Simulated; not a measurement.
Start from Cu in the fcc (Cu type) structure (space group Fm-3m, No. 225; a = 3.630 Å; relaxed with 0.1 eV smearing). Axes: x, y, z lie along the cube axes.

Level of theory: DFT with PBE, PAW potentials and a 420 eV plane-wave cutoff, no spin-orbit coupling.

Base values:

| Quantity | Value |
|---|---|
| Pressure | 0.0 GPa |

One thing is altered: the symmetric strain tensor [0.0069 0.0016 -0.0058; 0.0016 -0.0004 -0.0021; -0.0058 -0.0021 0.0012], atoms relaxed at fixed cell.

### Question
Predict the new pressure.

### Answer
The pressure (mean of the normal stresses, compression positive) goes from zero to -1.0 GPa.

### Question
What does the calculation give for the energy relative to the base after the change?

### Answer
The energy goes up by 0.8 meV/atom.

Whether these cells are dynamically stable was not tested. The final runs are not spin-polarised.
